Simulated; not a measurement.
# CsCl-type ScAg

These are r²SCAN+rVV10 (PAW) values and carry that method's errors.

Run with plane-wave cutoff 500 eV, 16×16×16 k mesh, Fermi–Dirac smearing 0.1 eV, no spin polarisation, scalar-relativistic PAW data made under PBE.

Cell (relaxed at this level):

AgSc has the cubic space group Pm-3m (No. 221), the CsCl type structure, Pearson symbol cP2. Lattice parameters: a = 3.401 Å, b = 3.401 Å, c = 3.401 Å, α = 90.00°, β = 90.00°, γ = 90.00°. Sc on 1a has 8 Ag at 2.946 Å and 6 Sc at 3.401 Å. Ag on 1b sees 8 Sc at 2.946 Å and 6 Ag at 3.401 Å. (Neighbours: up to the widest gap in distance over summed covalent radii, below 1.35, at either atom.)

```yaml
band_gap: zero (no gap)
```

Spin–orbit coupling is not included.

The computed numbers hold no vibrational or temperature effects.

The result took around 60 core-seconds (rough).
